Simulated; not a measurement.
Functionals compared on OH on the 1x1 (110) surface of zinc-blende InP (cut with top plane In + P), one in a 2x1 cell, started at the site 'top In', in the program (plane waves, PAW). The structure was relaxed with PBE; the other rows are single points on it, each with its references at the same level. Cutoff 420 eV (500 eV for r2SCAN). The points keep PBE's geometry, so the relaxation of a polaron and the settling of charge on one site are left out. HSE06 used the coarser mesh 2x3x1.

Model: 22-atom slab, 8.9 Å thick at the start under the adsorbate (thin: gaps and levels are the slab's own), 3x4x1 mesh, Fermi-Dirac 0.01 eV, dipole correction, 8 atoms held, the rest relaxed; no symmetry held; spin-polarised, ending with about 1.0 μB a cell; orders that need a larger cell were not tried, no spin-orbit, no U, no dispersion correction. These notes are the PBE run's. r2SCAN: The program's check for a lower electronic state was not made. HSE06: The program's check for a lower electronic state was not made. Adsorption energies are against H2O(g) − ½ H2(g). A negative adsorption energy means that the adsorbate is more stable on the surface than in its reference.

```csv
functional,adsorption energy (eV),magnetic moment of the cell (μB)
PBE,0.94,1.00
RPBE,0.99,1.00
r2SCAN,0.77,1.00
HSE06,___,1.00
```

Q: What belongs in the gaps?

A: 
- HSE06, adsorption energy (eV): 1.01

The program is a first-principles code.
